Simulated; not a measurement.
# By hand: formation energy of Li3(B2C)2 (P-62m) from the elements

Consider the formation energy of Li3(B2C)2 (P-62m) from the elements. Reaction: 4 B (R-3m) + 2 C (graphite) + 3 Li (bcc) → Li3(B2C)2 (P-62m). A negative value means that the right-hand side lies lower. The value is per atom of the solid.

Li3(B2C)2 (P-62m), 9 atoms in the cell; this is a structure built by hand that this text hasn't matched to a measured one. Conventional cell: a = b = 4.857 Å, c = 3.411 Å, α = β = 90.00°, γ = 120.00°.

Setting: static, neutral cells (PAW) whose structures rest at the PBE+D3(BJ) level. The program runs with its default PAW set. Other levels take these structures. The lattices are those relaxed with PBE+D3(BJ), so at other levels the solids can be strained, which adds to the spread.

Total energies of the cells in eV, at zero smearing width. They compare only within one column; the weights balance every element.

```tsv
cell	atoms	weight	PBE+D3(BJ)	LDA
Li3(B2C)2 (P-62m)	9	+3	-1743.54844	-1692.09788
B (R-3m)	12	−1	-1873.46252	-1797.26837
C (graphite)	4	−3/2	-1004.33912	-971.91362
Li (bcc)	1	−9	-204.86466	-201.63899
```

PBE+D3(BJ): 3 × (-1743.54844) − (-1873.46252) − 3/2 × (-1004.33912) − 9 × (-204.86466) = -6.892 eV; dividing by 27 atoms gives -0.26 eV/atom.

LDA: 3 × (-1692.09788) − (-1797.26837) − 3/2 × (-971.91362) − 9 × (-201.63899) = -6.404 eV; dividing by 27 atoms gives -0.24 eV/atom.

What follows from the PBE+D3(BJ) value: A formula unit of Li3(B2C)2 has 9 atoms, so it forms with -0.2553 × 9 = -2.298 eV, or -221.7 kJ/mol at 96.485 kJ/mol per eV.
